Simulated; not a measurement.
GaP (R3m): band-edge transport data

Given:

```xyz
2
Lattice="0.1413 2.8330 2.8330 2.8330 0.1413 2.8330 2.8330 2.8330 0.1413" Properties=species:S:1:pos:R:3 pbc="T T T"
Ga     0.0144     0.0144     0.0144
P      1.4374     1.4374     1.4374
```

Calculation: PBE with spin-orbit coupling, rigid bands (plane waves, PAW). Condition of this run: uniaxial stress along [111] of -9.8 GPa (compression positive) (the target of the relaxation). How the cell was made: cell and atoms relaxed with PBEsol, then loaded as said.

The band gap is 1.02 eV. The electron conductivity mass (300 K, dilute) is 0.153 mₑ and the hole conductivity mass (300 K, dilute) is 0.43 mₑ. The effective density of states N_c (300 K) comes out as 2.5e18 cm⁻³. The effective density of states N_v (300 K) is 1.1e19 cm⁻³ and the density-of-states mass, electrons is 0.21 mₑ. The density-of-states mass, holes comes out as 0.57 mₑ and the Seebeck coefficient, n-type 1e19 cm⁻³, 300 K comes out as -234 μV/K. The best n-type power factor at 300 K for τ = 10 fs (best axis; densities from 1e16 to 1e21 cm⁻³ tried, whether or not they can be reached) is 22 μW/(cm·K²) at 3e20 cm⁻³, the Seebeck coefficient, p-type 1e19 cm⁻³, 300 K is 282 μV/K and the best p-type power factor at 300 K for τ = 10 fs (best axis; densities from 1e16 to 1e21 cm⁻³ tried, whether or not they can be reached) comes out as 9.6 μW/(cm·K²) at 1e20 cm⁻³.

Rigid bands; masses and Seebeck coefficients take one relaxation time τ for all states and one kind of carrier; polarons and phonon drag are left out. Geometry: cell and atoms relaxed with PBEsol.
